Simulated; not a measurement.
Step 2 of the relaxation of C interstitial in fcc Ag, charge 0: positions (Å) and forces (eV/Å). Computed with PBE, PAW (plane waves to 420 eV). 6×6×6 shifted k-points, no spin polarisation. The relaxation began from host sites. No random moves were made, so the site's symmetry is held. Other starts of this defect can end lower.

```
33
Lattice="8.2969 0.0000 0.0000 0.0000 8.2969 0.0000 0.0000 0.0000 8.2969" Properties=species:S:1:pos:R:3:forces:R:3 pbc="T T T"
Ag     0.0000     0.0000    -0.0021    0.0000    0.0000    0.0325
Ag     0.0000     2.0661     2.0742    0.0000   -0.0170    0.0000
Ag     2.0661     0.0000     2.0742   -0.0170    0.0000    0.0000
Ag     2.0354     2.0354    -0.0388    0.0911    0.0911    0.0911
Ag     0.0000     0.0000     4.1505    0.0000    0.0000   -0.0325
Ag     0.0000     2.0721     6.2226    0.0000    0.0325    0.0000
Ag     2.0721     0.0000     6.2226    0.0325    0.0000    0.0000
Ag     2.0354     2.0354     4.1872    0.0911    0.0911   -0.0911
Ag     0.0000     4.1484    -0.0081    0.0000    0.0000   -0.0170
Ag     0.0000     6.2308     2.0742    0.0000    0.0170    0.0000
Ag     1.9966     4.1484     2.0742   -0.2813    0.0000    0.0000
Ag     2.0354     6.2614    -0.0388    0.0911   -0.0911    0.0911
Ag     0.0000     4.1484     4.1566    0.0000    0.0000    0.0170
Ag     0.0000     6.2247     6.2226    0.0000   -0.0325    0.0000
Ag     2.0661     4.1484     6.2226   -0.0170    0.0000    0.0000
Ag     2.0354     6.2614     4.1872    0.0911   -0.0911   -0.0911
Ag     4.1484     0.0000    -0.0081    0.0000    0.0000   -0.0170
Ag     4.1484     1.9966     2.0742    0.0000   -0.2813    0.0000
Ag     6.2308     0.0000     2.0742    0.0170    0.0000    0.0000
Ag     6.2614     2.0354    -0.0388   -0.0911    0.0911    0.0911
Ag     4.1484     0.0000     4.1566    0.0000    0.0000    0.0170
Ag     4.1484     2.0661     6.2226    0.0000   -0.0170    0.0000
Ag     6.2247     0.0000     6.2226   -0.0325    0.0000    0.0000
Ag     6.2614     2.0354     4.1872   -0.0911    0.0911   -0.0911
Ag     4.1484     4.1484    -0.0776    0.0000    0.0000   -0.2813
Ag     4.1484     6.3003     2.0742    0.0000    0.2813    0.0000
Ag     6.3003     4.1484     2.0742    0.2813    0.0000    0.0000
Ag     6.2614     6.2614    -0.0388   -0.0911   -0.0911    0.0911
Ag     4.1484     4.1484     4.2261    0.0000    0.0000    0.2813
Ag     4.1484     6.2308     6.2226    0.0000    0.0170    0.0000
Ag     6.2308     4.1484     6.2226    0.0170    0.0000    0.0000
Ag     6.2614     6.2614     4.1872   -0.0911   -0.0911   -0.0911
C      4.1484     4.1484     2.0742    0.0000    0.0000    0.0000
```

The cell's energy here lies 0.047 eV above the relaxed end, reached after 4 steps.
